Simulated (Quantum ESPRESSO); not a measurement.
**Input and output of a self-consistent single point for AlAs (F-43m, 2 atoms in the cell) (Quantum ESPRESSO)**

Method: PBE, PseudoDojo standard norm-conserving (PBE) pseudopotentials (plane waves; Quantum ESPRESSO 7.5).

Input as run:

```fortran
&control
    calculation = 'scf'
    prefix = 'run'
    outdir = './work'
    pseudo_dir = './'
    tprnfor = .true.
    tstress = .true.
/
&system
    ibrav = 0
    nat = 2
    ntyp = 2
    ecutwfc = 85
    occupations = 'fixed'
    nbnd = 11
/
&electrons
    conv_thr = 1.0d-10
    mixing_beta = 0.7
/
ATOMIC_SPECIES
Al    26.9815  Al.upf
As    74.9216  As.upf
ATOMIC_POSITIONS alat
Al    0.0000000000    0.0000000000    0.0000000000
As    1.0606601718    1.0606601718    1.0606601718
K_POINTS automatic
10 10 10  0 0 0
CELL_PARAMETERS angstrom
   0.0000000000     2.8271160000     2.8271160000
   2.8271160000     0.0000000000     2.8271160000
   2.8271160000     2.8271160000     0.0000000000
```

The program printed (abridged):

```
     Message from routine setup:
     using ibrav=0 with symmetry is DISCOURAGED, use correct ibrav instead
     G-vector sticks info
     --------------------
     sticks:   dense  smooth     PW     G-vecs:    dense   smooth      PW
     Sum        1345    1345    385                32311    32311    5065

     bravais-lattice index     =            0
     lattice parameter (alat)  =       7.5554  a.u.
     unit-cell volume          =     304.9703 (a.u.)^3
     number of atoms/cell      =            2
     number of atomic types    =            2
     number of electrons       =        18.00
     number of Kohn-Sham states=           11
     kinetic-energy cutoff     =      85.0000  Ry
     charge density cutoff     =     340.0000  Ry
     scf convergence threshold =      1.0E-10
     mixing beta               =       0.7000
     number of iterations used =            8  plain     mixing
     Exchange-correlation= PBE
                           (   1   4   3   4   0   0   0)

     crystal axes: (cart. coord. in units of alat)
               a(1) = (   0.000000   0.707107   0.707107 )
               a(2) = (   0.707107   0.000000   0.707107 )
               a(3) = (   0.707107   0.707107   0.000000 )

     reciprocal axes: (cart. coord. in units 2 pi/alat)
               b(1) = ( -0.707107  0.707107  0.707107 )
               b(2) = (  0.707107 -0.707107  0.707107 )
               b(3) = (  0.707107  0.707107 -0.707107 )

     ./Al.upf
     Pseudo is Norm-conserving + core correction, Zval =  3.0
     Using radial grid of 1876 points,  6 beta functions with:

     ./As.upf
     Pseudo is Norm-conserving + core correction, Zval = 15.0
     Using radial grid of 1358 points,  6 beta functions with:

     atomic species   valence    mass     pseudopotential
     Al                3.00    26.98150     Al( 1.00)
     As               15.00    74.92160     As( 1.00)

     24 Sym. Ops. (no inversion) found

   Cartesian axes

     site n.     atom                  positions (alat units)
         1        Al     tau(   1) = (   0.0000000   0.0000000   0.0000000  )
         2        As     tau(   2) = (   1.0606602   1.0606602   1.0606602  )

     number of k points=    47
                       cart. coord. in units 2pi/alat
        k(    1) = (   0.0000000   0.0000000   0.0000000), wk =   0.0020000
        k(    2) = (   0.0707107   0.0707107  -0.0707107), wk =   0.0160000
        k(    3) = (   0.1414214   0.1414214  -0.1414214), wk =   0.0160000
   [... 44 lines left out ...]

     Dense  grid:    32311 G-vectors     FFT dimensions: (  45,  45,  45)

     Initial potential from superposition of free atoms

     starting charge      17.9973, renormalised to      18.0000

     Self-consistent Calculation

     iteration #  1     ecut=    85.00 Ry     beta= 0.70
     Davidson diagonalization with overlap
     ethr =  1.00E-02,  avg # of iterations =  3.4

     Threshold (ethr) on eigenvalues was too large:
     Diagonalizing with lowered threshold

     Davidson diagonalization with overlap
     ethr =  3.44E-04,  avg # of iterations =  3.1

     total energy              =    -216.82916091 Ry
     estimated scf accuracy    <       0.06367534 Ry

     iteration #  2     ecut=    85.00 Ry     beta= 0.70
     Davidson diagonalization with overlap
     ethr =  3.54E-04,  avg # of iterations =  2.1

     total energy              =    -216.83835410 Ry
     estimated scf accuracy    <       0.00609133 Ry

     iteration #  3     ecut=    85.00 Ry     beta= 0.70
     Davidson diagonalization with overlap
     ethr =  3.38E-05,  avg # of iterations =  3.5

     total energy              =    -216.83951548 Ry
     estimated scf accuracy    <       0.00034169 Ry

   [... 4 blocks of this kind left out ...]

     iteration #  8     ecut=    85.00 Ry     beta= 0.70
     Davidson diagonalization with overlap
     ethr =  1.38E-10,  avg # of iterations =  2.0

     total energy              =    -216.83954166 Ry
     estimated scf accuracy    <          2.3E-10 Ry

     iteration #  9     ecut=    85.00 Ry     beta= 0.70
     Davidson diagonalization with overlap
     ethr =  1.28E-12,  avg # of iterations =  4.0

     End of self-consistent calculation

          k = 0.0000 0.0000 0.0000 (  4015 PWs)   bands (ev):

   -27.9226 -27.9226 -27.9226 -27.9112 -27.9112  -5.3512   6.5381   6.5381
     6.5381   8.6116  10.8417

          k = 0.0707 0.0707-0.0707 (  3999 PWs)   bands (ev):

   -27.9226 -27.9225 -27.9225 -27.9112 -27.9112  -5.2526   5.5056   6.4303
     6.4303   9.2461  11.0343

   [... 45 blocks of this kind left out ...]

     highest occupied, lowest unoccupied level (ev):     6.5381    7.9719

!    total energy              =    -216.83954166 Ry
     estimated scf accuracy    <          4.5E-11 Ry

     The total energy is the sum of the following terms:
     one-electron contribution =    -134.79827998 Ry
     hartree contribution      =      74.83389817 Ry
     xc contribution           =     -49.71209678 Ry
     ewald contribution        =    -107.16306306 Ry

     convergence has been achieved in   9 iterations

     Forces acting on atoms (cartesian axes, Ry/au):

     atom    1 type  1   force =     0.00000000    0.00000000    0.00000000
     atom    2 type  2   force =     0.00000000    0.00000000    0.00000000

     Total force =     0.000000     Total SCF correction =     0.000000

          total   stress  (Ry/bohr**3)                   (kbar)     P=       28.44
   0.00019335   0.00000000   0.00000000           28.44        0.00        0.00
   0.00000000   0.00019335  -0.00000000            0.00       28.44       -0.00
   0.00000000  -0.00000000   0.00019335            0.00       -0.00       28.44

   JOB DONE.
```

The run converged in 9 iterations.

The starting cell comes from a database of computed structures (which also holds hypothetical and non-ambient phases and stackings), without a prior relaxation at this level. Its lattice was rescaled by a random factor within 2.5 % of one.

Cost on one core of a shared machine: roughly 50 s.
